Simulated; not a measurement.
rock salt MgO, (001) cell, strained to VN (held in plane at the lattice of VN): strain -3.27 and -3.27 % in plane, +2.44 % along the normal after relaxing.

```
CELL_PARAMETERS angstrom
      2.90946     0.00000     0.00000
      0.00000     2.90946     0.00000
      0.00000     0.00000     4.35750
ATOMIC_POSITIONS crystal
  Mg 0.00000 0.00000 0.00000
  O  0.50000 0.50000 0.00000
  Mg 0.50000 0.50000 0.50000
  O  0.00000 0.00000 0.50000
```

Methods: PBE (plane waves to 420 eV, PAW); r2SCAN (plane waves to 500 eV, PAW); HSE06 (plane waves to 420 eV, PAW). Geometries and values that name no level are of the first. Spin–orbit coupling is left out; PBE gaps are too small against experiment. Its k-point mesh 11×11×7, Fermi–Dirac width 0.01 eV. HSE06 ran on meshes of its own (7×7×5); its edges and gaps are taken over the mesh and over extra points off it, mostly where PBE has its edges.

All levels ran on one geometry.

| level | mesh | gap (eV) | valence edge over the mean potential (eV) | conduction edge (eV) |
|---|---|---|---|---|
| PBE | 11×11×7 | 4.78 | 5.34 | 10.12 |
| r2SCAN | 11×11×7 | 5.67 | 4.92 | 10.58 |
| HSE06 | 7×7×5 | (withheld) | (withheld) | (withheld) |

Some entries are withheld; supply them.


- HSE06, gap (eV): 6.50
- HSE06, valence edge over the mean potential (eV): 4.10
- HSE06, conduction edge (eV): 10.61
